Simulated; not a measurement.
**Thickness series in BeSe**

The parent structure is BeSe in the zinc blende structure (space group F-43m, No. 216; a = 5.178 Å). Axes: x, y, z lie along the cube axes.

Free-standing slabs (2 atom(s) a layer) normal to [110] with 15 Å of vacuum; in-plane cell held at bulk.

Method: PBE, spin-orbit coupling left out.

Computed cases, in order: 1 layer; 2 layers; 3 layers; 4 layers; 5 layers; 6 layers; 7 layers.

### Question
Between which two neighbouring cases does the gap turn between direct and indirect?

### Answer
Between 1 layer (2.58 eV, direct at U) and 2 layers (3.48 eV, indirect, Γ → k = (0.444, 0, 0) in the run's primitive reciprocal basis). The whole series: 1 layer: 2.58 eV, direct at U; 2 layers: 3.48 eV, indirect, Γ → k = (0.444, 0, 0) in the run's primitive reciprocal basis; 3 layers: 1.83 eV, indirect, Γ → X; 4 layers: 2.60 eV, indirect, Γ → k = (0.444, 0, 0) in the run's primitive reciprocal basis; 5 layers: 2.22 eV, indirect, Γ → X; 6 layers: 2.41 eV, indirect, Γ → k = (0.444, 0, 0) in the run's primitive reciprocal basis; 7 layers: 2.23 eV, indirect, Γ → X.

Stability against distortions was not tested. Labels are those of the standard path for the cell's own space group.
